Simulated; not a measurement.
Input and output of a self-consistent single point for Ga₂O₃ (P1, 10 atoms in the cell) (unnamed code).

Method of the run: HSE06, PAW files made with PBE (plane waves; the unnamed code).

```xyz
10
Lattice="2.4987 1.4426 4.4836 -2.4987 1.4426 4.4836 0.0000 -2.8853 4.4836" Properties=species:S:1:pos:R:3 pbc="T T T"
Ga    -0.0489     0.0188    11.4660
Ga     0.0036     0.0521     1.9082
Ga     0.0035    -0.0088     8.6483
Ga    -0.0172    -0.0048     4.7330
O      0.7990     1.5926     5.6248
O     -0.7666    -1.5562     7.9107
O     -1.7151    -0.2038     5.6734
O      1.7776     0.1963     7.8380
O      0.9357    -1.4288     5.6338
O     -0.9715     1.3426     7.8170
```

Reference input (self-consistent single point, DFT, HSE06, plane waves, PAW files made with PBE): basis.ecutwfc = 420 eV; kpoints.mp_grid.grid = 3 3 3; hamiltonian.xc = hse06; hamiltonian.pseudopotentials = {kind: paw} (the program's default PAW files); scf.occupations.method = fermi_dirac; scf.occupations.width = 0.05 eV. This run's input differs from it in these lines:

Unnamed-code input:
```diff
@@ -17,3 +17,3 @@
 basis:
-  ecutwfc: 420.0 eV
+  ecutwfc: 335.0 eV
 kpoints:
```

The program printed (abridged):

```
   [... inner SCF lines left out ...]
SCF 1 stopped early in 5 iterations: F = -18538.788358 eV  dr2 = 8.77e-5
Functional: x = pbe(κ = 0.804, μ = 0.2195149727645171) + 0.25 (exact − pbe) at short range (hse, ω = 0.20786987370883472 Å⁻¹), c = pbe(β = 0.06672455060314922); HSE06 as pw.x's `hse` composes it (authors' and Libxc's form: `xc: wpbeh`)
Exchange kernel: α = 0.2500, screened, ω = 0.2079 Å⁻¹, Wigner–Seitz truncation, v(0) = 1021.2519 eV·Å³, q-mesh 3×3×3, nearest image of the exchange supercell L = 14.99 Å, pair-density grid 24×24×24, without the augmentation charges, whose exchange [...]
   [... lines left out ...]
hybrid outer 2: dexx = +3.378e-6 eV, tail = 1.16e-7 eV, Δε = 4.07e-3 eV (about 1.11e-4 eV left of the loop's levels), ΔF = 7.82e-3 eV/Å (tail 1.01e-3)
Exchange kernel: α = 0.2500, screened, ω = 0.2079 Å⁻¹, Wigner–Seitz truncation, v(0) = 1021.2519 eV·Å³, q-mesh 3×3×3, nearest image of the exchange supercell L = 14.99 Å, pair-density grid 24×24×24, without the augmentation charges, whose exchange [...]
SCF 4 converged in 2 iterations: F = -18540.254431 eV  dr2 = 6.99e-10
hybrid outer 3: dexx = +3.252e-9 eV, tail = 3.01e-9 eV, Δε = 1.19e-4 eV (about 2.26e-5 eV left of the loop's levels), ΔF = 6.98e-5 eV/Å (tail 1.34e-4)
hybrid SCF converged: 3 outer / 14 inner (+5 warm-up), last move |dexx| = 3.25e-9 eV, tail = 3.01e-9 eV
Stability not checked (fock_operator)
Free energy (F): -18540.254431 eV
Frozen-core exchange: fock
Internal energy: -18540.254431 eV  (E = F + TS)
E sigma→0 (E₀):  -18540.254431 eV
Fermi energy:    10.166261 eV
--- Forces (eV/Å), atoms counted from 1 ---
  atom   1  Ga     0.64109260    -0.21440555     0.64223665
  atom   2  Ga    -0.09529535    -1.25623693     0.46625706
  atom   3  Ga     0.63738003     0.06037948     0.28369520
  atom   4  Ga     0.13309690     0.29473022     0.54001874
   [... lines left out ...]
  atom  10  O      0.01004021     1.78612001    -0.12009349
--- Stress (GPa, compression-positive) ---
       -0.367362       1.143399       0.388740
        1.143399      -0.516294      -0.875258
        0.388740      -0.875259       0.297902
  P = ⅓ Tr σ = -0.1953 GPa (-1.953 kbar)
  The stress holds the Pulay correction. Without it, at fixed plane waves, as pw.x and ABINIT print it: P = -7.9732 GPa
```

The run converged, with 19 iterations in all over 4 SCF loops. Against the reference run the free energy goes up by 55.7 meV/atom, the pressure hardly changes (-0.15 to -0.20 GPa), the largest force hardly changes (1.799 to 1.790 eV/Å) and the gap on the mesh goes from 4.561 to 4.542 eV.

The starting cell comes from a database of computed structures (which also holds hypothetical and non-ambient phases and stackings), without a prior relaxation at this level. Its atoms were displaced at random from the sites of space group no. 167. Forces in this geometry exceed 1 eV/Å. The unnamed code's pressure includes its estimate of the finite-basis (Pulay) stress. Without the estimate this run gives -7.97 GPa. The cutoff lies below the one recommended for these files.

Cost on one core of a shared machine: roughly 40 s.
